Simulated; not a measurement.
## Predicting one run from its neighbours: the energy of slabs against their depth, the (001) slab of KCl (cut from a parent of space group no. 225; 4 atoms in the cell)

```xyz
4
Lattice="4.4344 0.0000 0.0000 -4.4344 4.4344 0.0000 0.0000 0.0000 17.1355" Properties=species:S:1:pos:R:3 pbc="T T T"
Cl    -2.2172     2.2172    10.1355
Cl     0.0000     0.0000     7.0000
K      0.0000     0.0000    10.1355
K     -2.2172     2.2172     7.0000
```
(The smallest cell of the table.)

Level of theory: PBE (plane waves, PAW).

Base settings: basis.ecutwfc = 30.9 Ry; kpoints.mp_grid.grid = 7 7 1; hamiltonian.xc = pbe; hamiltonian.pseudopotentials = {kind: paw} (the program's default PAW files); scf.occupations.method = fermi_dirac; scf.occupations.width = 0.0015 Ry.

The starting cell has typed, rounded lattice constants, without a prior relaxation at this level. The slab is cut from that crystal, and its faces are unrelaxed. Its lattice was rescaled by up to half a per cent. Spin polarisation is off, though cut faces can carry moments; a gap of a slab can lie between surface states.

Deep slabs follow E = 2Aγ + N·e, so a straight line through E against N gives the surface energy without a separate bulk run; a round N·e is taken off to keep the numbers short. The area A is 19.664 Å².

| atoms N | E − N·(-1310.595 eV) (eV) |
|---|---|
| 4 | 0.2163 |
| 8 | 0.1651 |
| 12 | 0.1119 |
| 16 | ? |
| 20 | 0.0055 |

Question: Fit the line to the 4 rows given and predict the withheld one.

Answer: Means: x̄ = 11.000, ȳ = 0.12470. Σ(x − x̄)(y − ȳ) = -1.848 and Σ(x − x̄)² = 140.0, so b = -0.01320 and a = ȳ − b·x̄ = 0.26990; γ = a/2A = 0.110 J/m² (unrelaxed) and e = -1310.6082 eV per atom. The largest residual of the fitted rows is 0.00080. At x = 16 the line gives 0.0587 eV. The run gave 0.0587 eV, a miss of 0.0000 eV. The rows were chosen because the form fits them, the withheld one included, so this shows the method and is no test of the form.

Keys are those of the program.
